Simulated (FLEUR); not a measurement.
**Several settings converged on PdIn (P4mm, 2 atoms in the cell)**

```yaml
crystal:
  lattice:
    - [3.25975, 0.00000, 0.00000]
    - [0.00000, 3.25975, 0.00000]
    - [0.00000, 0.00000, 3.25975]
  atoms:
    - { symbol: In, position: [0.50000, 0.50000, 0.51534] }
    - { symbol: Pd, position: [0.00000, 0.00000, 0.00000] }
```

Base method: PBE, all-electron FLAPW (FLEUR), scalar-relativistic valence.

Base settings: Kmax = 4.1 1/bohr; GmaxXC = 12.3 1/bohr; xcFunctional = pbe; jspins = 1; l_soc = F; mode = hist; fermiSmearingEnergy = 0.00367493 Htr; mesh (inpgen div1-3) = 5 5 5; inpgen gamma flag = false; Gmax = 12.3 1/bohr.

Core times come from one kind of shared machine, to one figure; runs under 30 s give none.

**The k-point mesh**

Moved along: kpt_gamma.

Only quantities that move along the ladder and can be compared are tabulated.

```csv
kpt_div,free energy less the last step's (meV/atom),core time / last (rough)
2 2 2,-28.08,–
4 4 4,0.56,0.2
5 5 5,3.06,0.3
7 7 7,-6.16,0.3
8 8 8,-1.78,0.8
10 10 10,0.00,1
```

Coarsest kpt_div that holds the free energy within 5 meV/atom of the last step, with all finer ones: 8 8 8; the step before is off by 6.2 meV/atom.

**The k-point mesh at a smearing width of 0.02 eV**

In this ladder: fermiSmearingEnergy = 0.00073499 Htr. Moved along: kpt_gamma.

Only quantities that move along the ladder and can be compared are tabulated.

```tsv
kpt_div	free energy less the last step's (meV/atom)	core time / last (rough)
4 4 4	8.56	0.2
6 6 6	16.15	0.3
9 9 9	6.79	0.6
11 11 11	0.00	1
```

Coarsest kpt_div that holds the free energy within 5 meV/atom: not settled: the last two steps still differ by 6.8 meV/atom, over half the tolerance, so the ladder does not show it.

**The k-point mesh at a smearing width of 0.3 eV**

In this ladder: fermiSmearingEnergy = 0.0110248 Htr. Moved along: kpt_gamma.

Only quantities that move along the ladder and can be compared are tabulated.

| kpt_div | free energy less the last step's (meV/atom) | core time / last (rough) |
|---|---|---|
| 4 4 4 | -1.35 | 0.2 |
| 6 6 6 | 5.08 | 0.3 |
| 9 9 9 | 0.62 | 0.6 |
| 11 11 11 | 0.00 | 1 |

Coarsest kpt_div that holds the free energy within 2 meV/atom of the last step, with all finer ones: 9 9 9; the step before is off by 5.1 meV/atom.

On the base run: the starting cell has typed, rounded lattice constants, without a prior relaxation at this level. Its lattice was rescaled by up to half a per cent. One atom was moved a little off its site on purpose. Spin polarisation is off. Values depend on the basis (sphere radii, cutoffs, local orbitals), which need not be converged.
